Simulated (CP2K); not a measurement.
Troubleshooting CP2K: a failed run on KSbP₂O₈ (R-3, 12 atoms in the cell). The aim is a self-consistent single point with DFT LDA (Pade form), GPW, DZVP-MOLOPT-SR-GTH basis, GTH-PADE potentials (GTH_POTENTIALS).

Cell that was meant: a = 9.0599 Å, b = 9.0599 Å, c = 9.0599 Å, α = 31.08°, β = 31.08°, γ = 31.08°.

Part of the input:

```
    &END COORD
    &KIND K
      BASIS_SET DZVP-MOLOPT-SR-GTH
      POTENTIAL GTH_PADE-q9
    &END KIND
    &KIND Sb
      BASIS_SET DZVP-MOLOPT-SR-GTH
```

Log, with long lists cut:

```
 GLOBAL| Method name                                                        CP2K
 GLOBAL| Project name                                                       bulk
 GLOBAL| Run type                                                   ENERGY_FORCE

 CELL| Volume [angstrom^3]:                                           175.796596
 CELL| Vector a [angstrom]:       9.060     0.000     0.000   |a| =     9.059865
 CELL| Vector b [angstrom]:       7.760     4.677     0.000   |b| =     9.059864
 CELL| Vector c [angstrom]:       7.760     2.158     4.149   |c| =     9.059864
 CELL| Angle (b,c), alpha [degree]:                                    31.076808
 CELL| Angle (a,c), beta  [degree]:                                    31.076808
 CELL| Angle (a,b), gamma [degree]:                                    31.076812
 CELL| Numerically orthorhombic:                                              NO
 CELL| Periodicity                                                           XYZ

 *******************************************************************************
 *   ___                                                                       *
 *  /   \                                                                      *
 * [ABORT]                                                                     *
 *  \___/      An invalid potential type <GTH_PADE-q9> was specified for the   *
 *    |                               atomic kind <K                           *
 *  O/|                                                                        *
 * /| |                                                                        *
 * / \                                                    qs_kind_types.F:2685 *
 *******************************************************************************

 ===== Routine Calling Stack =====

            3 read_qs_kind
            2 create_qs_kind_set
            1 CP2K
Abort(1) on node 0 (rank 0 in comm 0): application called MPI_Abort(MPI_COMM_WORLD, 1) - process 0
```

From the messages shown, name the fault and mend the input.

The fault is a basis or potential name that is not in the library file. The name must match an entry for that element. To fix it, correct the name. The program stopped before any SCF iteration.

The sound input it was made from differs as follows (other fixes are possible):
```diff
-      POTENTIAL GTH_PADE-q9
+      POTENTIAL GTH-PADE-q9
```

With that input, the run converged in 13 iterations: free energy E − TS -4776.5594 eV; top of the valence band (on the code's own zero) 1.46 eV; gap on the k-point mesh 2.70 eV; pressure -4.22 GPa; largest force (vector length) 0.606 eV/Å (DFT LDA (Pade form), GPW, DZVP-MOLOPT-SR-GTH basis, GTH-PADE potentials (GTH_POTENTIALS)).

On the sound input: the starting cell comes from a database of computed structures (which also holds hypothetical and non-ambient phases and stackings), without a prior relaxation at this level. Spin-orbit coupling is off. Values carry the incompleteness of an atom-centred basis. With a pressure of about -4 GPa the cell is away from its equilibrium volume at this level.
